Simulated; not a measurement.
Starting structure for OH on the 1x1 (10-10) surface of wurtzite AlN (cut with top plane Al + N), one in a 1x1 cell, started at the site 'top Al'.

Host crystal: wurtzite AlN, with a band gap (PBE, scalar-relativistic without spin-orbit coupling).

```
CELL_PARAMETERS angstrom
      3.13025     0.00000     0.00000
      0.00000     5.01816     0.00000
      0.00000     0.00000    28.50000
ATOMIC_POSITIONS crystal
  Al 0.50000 0.02241 0.35083
  N  0.50000 0.37314 0.34316
  Al 0.00000 0.48987 0.37024
  N  0.00000 0.87145 0.37292
  Al 0.00000 0.99850 0.43815
  N  0.00000 0.37756 0.43675
  Al 0.50000 0.49439 0.46754
  N  0.50000 0.87668 0.46832
  Al 0.50000 0.99439 0.53246
  N  0.50000 0.37668 0.53168
  Al 0.00000 0.49850 0.56185
  N  0.00000 0.87756 0.56325
  Al 0.00000 0.98987 0.62976
  N  0.00000 0.37145 0.62708
  Al 0.50000 0.52241 0.64917
  N  0.50000 0.87314 0.65684
  O  0.50000 0.52241 0.71579
  H  0.67571 0.52241 0.74386
```

Level of theory: PBE (plane waves to 420 eV, PAW).

Set-up: 18 atoms, 8.9 Å thick at the start under the adsorbate (thin: gaps and levels are the slab's own); mesh 6x4x1; 0.01 eV smearing; dipole correction on; 8 atoms held, the rest relaxed; no symmetry held; spin-polarised, no spin-orbit, no U, no dispersion correction. Held atoms (counted from 1): 1, 2, 3, 4, 5, 6, 7, 8.

Task: Which atoms move most when this structure relaxes, how far, and what energy is gained?

Result: the energy falls by 1.15 eV. The run ends with a moment of 1.0 μB a cell. At the end it is bonded to Al. In PBE it is, or lies within 0.03 eV of, the lowest of the starts that converged. Moves over a fifth of the largest (Å, atoms counted from 1):

```json
[
 {"atom": "H18", "Δx": "0.15", "Δy": "-0.92", "Δz": "-0.27"},
 {"atom": "O17", "Δx": "-0.13", "Δy": "-0.83", "Δz": "0.03"},
 {"atom": "Al15", "Δx": "0.00", "Δy": "-0.20", "Δz": "0.31"},
 {"atom": "N16", "Δx": "0.00", "Δy": "-0.09", "Δz": "-0.17"}
]
```

Path of the relaxation:

```csv
step,E − E_final (eV)
1,1.147
2,0.546
4,0.084
5,0.042
6,0.019
7,0.006
9,0.000
10,0.000
```
